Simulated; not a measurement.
ZrSe2: biaxial strain −3.00 %, plane normal [001], relaxed out of plane

The reference is ZrSe₂ in the CdI2 type structure (space group P-3m1, No. 164; a = 3.660 Å, c = 5.841 Å; layered, stacked along the Cartesian z axis; relaxed with 0.1 eV smearing). Axes: x lies along a and z along c of the hexagonal cell.

One thing is altered: compressive biaxial strain of 3.00 % in the plane normal to [001], as in epitaxy on a mismatched substrate; the out-of-plane cell vector and the atoms relax.

Method: PBEsol-D3(BJ) (plane waves to 420 eV, PAW, without spin-orbit coupling). Γ-centred 18×18×10 mesh, Fermi–Dirac width 0.1 eV.

```json
[
 {"quantity": "space group", "base": "P-3m1 (No. 164)", "changed": "P-3m1 (No. 164)", "shift": "–"},
 {"quantity": "shortest interatomic distance", "base": "5.018 bohr", "changed": "4.986 bohr", "shift": "-0.032 bohr"},
 {"quantity": "pressure (mean of the normal stresses, compression positive)", "base": "0.0 GPa", "changed": "2.8 GPa", "shift": "+2.8 GPa"},
 {"quantity": "band gap", "base": "zero", "changed": "zero", "shift": "–"},
 {"quantity": "out-of-plane strain", "base": "–", "changed": "+1.25 %", "shift": "–"},
 {"quantity": "ratio −ε⊥/ε∥", "base": "–", "changed": "0.42", "shift": "–"}
]
```

Stability against distortions was not tested. The final runs are not spin-polarised. Measured ZrSe2 is a semiconductor: the zero gap of the unstrained crystal is a miss of this level of theory, and the zero under strain is no evidence that strain makes it a metal.

The program is a first-principles code.
